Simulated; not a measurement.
# A computed series for Tl: response to strain

The reference is Tl in the hcp (Mg type) structure (space group P6_3/mmc, No. 194; relaxed with 0.1 eV smearing).

```yaml
crystal:
  lattice:
    - [3.47606, 0.00000, 0.00000]
    - [-1.73803, 3.01036, 0.00000]
    - [0.00000, 0.00000, 5.47151]
  atoms:
    - { symbol: Tl, position: [0.66667, 0.33333, 0.75000] }
    - { symbol: Tl, position: [0.33333, 0.66667, 0.25000] }
```

Cartesian axes are those of the cell as printed.

Strains are applied to the cell and any free atomic positions relax.

Method: PBEsol (plane waves to 420 eV, PAW, no SOC).

Notes on the quantities. energy relative to the base: free energy F.

| variant | energy relative to the base | volume per atom |
|---|---|---|
| base | 0 meV/atom | 28.63 Å³ |
| tensor shear ε_xz = +0.29 % | 0.0 meV/atom | 28.63 Å³ |
| tensor shear ε_xz = +1.14 % | +0.4 meV/atom | 28.62 Å³ |
| tensor shear ε_xz = +1.43 % | +0.6 meV/atom | 28.62 Å³ |
| tensor shear ε_xz = +2.00 % | +1.3 meV/atom | 28.62 Å³ |
| tensor shear ε_xz = +1.71 % | [?] | 28.62 Å³ |
| tensor shear ε_xz = +0.86 % | +0.2 meV/atom | 28.63 Å³ |
| tensor shear ε_xz = +0.57 % | +0.1 meV/atom | 28.63 Å³ |

Q: Complete the table.

A: 
- tensor shear ε_xz = +1.71 %, energy relative to the base: +0.9 meV/atom

Whether these cells are dynamically stable was not tested.

The program is an electronic-structure code.
